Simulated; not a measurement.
Consider a (111) superlattice of 4 double layers of AlP and 5 of GaAs (both in the zinc blende type), in-plane lattice that of AlP; the cell holds Al4P4Ga5As5. Offsets are the edge of GaAs less that of AlP.

Methods: PBE (plane waves to 420 eV, PAW); HSE06 (plane waves to 420 eV, PAW). Geometries and values that name no level are of the first. No spin–orbit coupling; PBE gaps are too small against experiment. Its k-point mesh 9×9×1, Fermi–Dirac width 0.01 eV. HSE06 ran on meshes of its own (6×6×2); its edges and gaps are taken over the mesh and over extra points off it, mostly where PBE has its edges.

Task: Predict its period, gap and band alignment.

Result: 
```
Quantity                                                                                 Value
-----------------------------------------------------------------------  ---------------------
period                                                                                 29.59 Å
in-plane lattice vector                                                                3.895 Å
strain of bulk GaAs held on this lattice, in plane and along the normal  -4.13 %, then +1.82 %
PBE gap of the superlattice over the mesh and listed points off it                     0.76 eV
slope of the mean potential energy in AlP                                       -0.5 MV/cm × e
slope of the mean potential energy in GaAs                                      +0.5 MV/cm × e
valence offset, GaAs less AlP (PBE)                                                   +1.15 eV
conduction offset, GaAs less AlP (PBE)                                                -0.14 eV
valence offset, GaAs less AlP (HSE06 edges on the PBE line-up)                        +1.24 eV
conduction offset, GaAs less AlP (HSE06 edges on the PBE line-up)                     +0.12 eV
```
